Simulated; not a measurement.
A 120-atom cell of K on the Li site in ferroelectric LiNbO3, charge 0, off equilibrium (a step of a relaxation). All values below come from PBE, PAW (plane waves to 420 eV). 2×2×2 Γ-centred k-points, no spin polarisation. The relaxation began from host sites, with small random moves.

```
120
Lattice="-5.191 8.990 0.000 10.381 0.000 0.000 0.000 0.000 -14.015" Properties=species:S:1:pos:R:3 pbc="T T T"
K      0.013    -0.034    -3.107
Li     0.008    -0.004   -10.067
Li     2.541     1.482    -5.377
Li     2.591     1.493   -12.396
Li    -0.010     3.054    -0.709
Li    -0.002     3.006    -7.731
Nb    -0.014    -0.044    -6.963
Nb    -0.042     0.025   -14.043
Nb     2.555     1.540    -2.345
Nb     2.589     1.504    -9.334
Nb     0.000     3.017    -4.722
Nb     0.003     2.994   -11.664
O      1.948    -0.015    -3.809
O      3.242     0.034   -10.797
O      1.577     0.169    -8.458
O      3.587     0.155    -1.503
O      0.973     1.333    -1.431
O      4.256     1.289    -8.455
O     -0.640     1.542   -13.136
O      0.619     1.496    -6.084
O      1.018     1.677   -10.788
O      4.182     1.667    -3.778
O      1.658     2.814    -3.734
O      3.534     2.775   -10.792
O      1.960     3.036    -8.463
O      3.235     3.028    -1.447
O     -1.582     3.162    -6.123
O      1.588     3.174   -13.135
O     -0.949     4.275   -13.128
O      0.934     4.280    -6.118
Li     5.182     0.000    -3.062
Li     5.195    -0.008   -10.068
Li     7.746     1.490    -5.439
Li     7.793     1.493   -12.399
Li     5.195     2.991    -0.729
Li     5.187     2.998    -7.723
Nb     5.182     0.003    -7.001
Nb     5.197    -0.006   -14.008
Nb     7.790     1.556    -2.312
Nb     7.778     1.496    -9.340
Nb     5.182     2.997    -4.664
Nb     5.182     2.996   -11.671
O      7.204     0.040    -3.783
O      8.419     0.037   -10.794
O      6.769     0.167    -8.456
O      8.796     0.210    -1.497
O      6.130     1.277    -1.452
O      9.443     1.286    -8.448
O      4.541     1.542   -13.130
O      5.829     1.536    -6.129
O      6.207     1.672   -10.785
O      9.399     1.638    -3.745
O      6.835     2.787    -3.787
O      8.736     2.780   -10.796
O      7.148     3.044    -8.458
O      8.473     3.072    -1.435
O      3.599     3.176    -6.119
O      6.776     3.175   -13.136
O      4.241     4.286   -13.132
O      6.129     4.289    -6.123
Li    -2.603     4.490    -3.059
Li    -2.603     4.491   -10.064
Li    -0.005     6.000    -5.397
Li    -0.005     5.987   -12.399
Li    -2.539     7.484    -0.704
Li    -2.590     7.498    -7.734
Nb    -2.594     4.487    -6.998
Nb    -2.587     4.496   -14.012
Nb     0.009     5.991    -2.328
Nb    -0.004     6.002    -9.336
Nb    -2.611     7.496    -4.607
Nb    -2.592     7.487   -11.665
O     -0.648     4.531    -3.780
O      0.645     4.543   -10.794
O     -1.014     4.672    -8.448
O      1.007     4.668    -1.457
O     -1.657     5.776    -1.442
O      1.647     5.779    -8.463
O     -3.244     6.029   -13.125
O     -1.947     6.027    -6.119
O     -1.584     6.176   -10.789
O      1.591     6.165    -3.790
O     -0.950     7.275    -3.781
O      0.941     7.282   -10.800
O     -0.642     7.523    -8.460
O      0.636     7.531    -1.442
O     -4.178     7.714    -6.085
O     -1.015     7.671   -13.121
O     -3.538     8.785   -13.123
O     -1.659     8.777    -6.115
Li     2.590     4.489    -3.063
Li     2.599     4.487   -10.067
Li     5.194     6.006    -5.337
Li     5.199     5.990   -12.400
Li     2.555     7.514    -0.762
Li     2.599     7.500    -7.732
Nb     2.594     4.503    -6.996
Nb     2.601     4.489   -14.006
Nb     5.190     5.936    -2.346
Nb     5.196     6.000    -9.333
Nb     2.645     7.459    -4.661
Nb     2.601     7.492   -11.665
O      4.550     4.541    -3.779
O      5.840     4.531   -10.792
O      4.186     4.669    -8.462
O      6.202     4.673    -1.457
O      3.545     5.825    -1.410
O      6.845     5.780    -8.448
O      1.948     6.039   -13.130
O      3.243     6.040    -6.120
O      3.614     6.172   -10.791
O      6.780     6.149    -3.842
O      4.236     7.264    -3.728
O      6.134     7.285   -10.798
O      4.549     7.529    -8.465
O      5.884     7.560    -1.457
O      1.020     7.664    -6.122
O      4.184     7.663   -13.121
O      1.651     8.771   -13.134
O      3.554     8.738    -6.163
```

Problem. Which atoms (counted from 1) feel the largest forces, and how much energy is released by the end of this relaxation?

Solution. 
```csv
atom,Fx,Fy,Fz,size (eV/Å)
O52,-1.83,4.75,-1.93,5.44
O113,-1.67,-3.75,-1.52,4.38
O13,3.47,1.73,-0.45,3.90
Nb71,1.74,-0.59,-1.93,2.66
O116,-0.31,-2.17,0.71,2.30
Nb7,0.71,0.94,-1.89,2.22
```
Relaxation lowers the energy by 3.50 eV.
